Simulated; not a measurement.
## Computed paths: Br vacancy in RbBr (Fm-3m), charge state +1

System: Br vacancy in RbBr (Fm-3m) (charge state +1). Calculation: PBE, PAW (plane waves to 420 eV).

64-site cell at the relaxed PBE lattice, the Γ point alone, smearing 0.01 eV, spin-restricted, no finite-size correction. No zero-point or tunnelling terms. The charge state is imposed; whether it is stable for some Fermi level was not computed. Forms of the defect that were not tried may lie lower.

Barriers: single points on a 2×2×2 k-point mesh shifted by half a step at the bands' geometries.

| Route | Start site over the lowest site run (eV) | Hop (Å) | Forward barrier (eV) | Backward barrier (eV) | Neighbours at the start | Neighbours at the saddle | Saddle order | Forward, on the band's own sampling (eV) |
|---|---|---|---|---|---|---|---|---|
| one Br atom jumps into the vacancy from a nearby Br site | 0.00 | 4.75 | 0.60 | 0.60 | 2 Rb at 3.45, 2 Rb at 3.52, 2 Rb at 3.58 Å | 2 Rb at 3.15 Å | not checked, on a symmetry element | 0.57 |

Paths come from CI-NEB runs.  A band can be held on a symmetry element, so unchecked saddle points there may be too high.
